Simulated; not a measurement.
Consider CaSe in the rock salt structure (space group Fm-3m, No. 225; a = 5.869 Å). Axes: x, y, z lie along the cube axes.

Calculations: plane-wave PAW DFT at the PBEsol level (unnamed code 420 eV), without spin-orbit coupling.

Base values:

| Quantity | Result |
|---|---|
| Pressure | 0.0 kbar |

Perturbation: tensor shear ε_xy = +1.71 % (engineering shear γ = 0.0342); the atoms relax in the strained cell.

Q: Predict the new pressure.

A: The pressure (mean of the normal stresses, compression positive) is still 0.0 kbar.

Whether these cells are dynamically stable was not tested.
